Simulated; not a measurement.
The starting structures come from a database of crystals and need not be the phases stable at ambient conditions.

 Where the default PAW files enter, the runs use the earlier of the program's two default sets.

By PBEsol, the system below comes out a metal.

Number of open channels of spin up (imposed ferrimagnetic order) at the Fermi level over the two-dimensional zone of Mn$_{3}$Ge (Fm-3m, not sure to be the ambient phase, 4 atoms a cell, 12.0 Å³ an atom, -10 GPa at this level), current along the normal of (110), in fractions of the in-plane reciprocal vectors; no spin-orbit coupling.

These are PBEsol (plane waves, PAW) values and carry that method's errors.

```
|333369966699999666996333|
|333366669999999996666333|
|333366699999999999666333|
|330066999999999999966003|
|330030933999999933903003|
|300333333999999933333300|
|300336333999999933363300|
|300336339999999993363300|
|300336333999999933363300|
|300333333999999933333300|
|330030933999999933903003|
|330066999999999999966003|
|333366699999999999666333|
|333366669999999996666333|
|333369966699999666996333|
|333399333333333333399333|
```
Scale: ten equal steps from 1 (start of '0') to 4 (end of '9'), in the order '0123456789'; x runs from -0.500 to 0.458, y from -0.500 (bottom) to 0.438 (top).

**Question.** The cell's area is 23.50 Å². Estimate the mean number of channels and the conductance per area of one spin.

**Answer.** Mean 2.79 channels, 0 % of the zone closed; G/A = 3.874 × 10⁻⁵ S × 2.79 / 23.50 Å² = 0.46 × 10¹⁵ S/m².
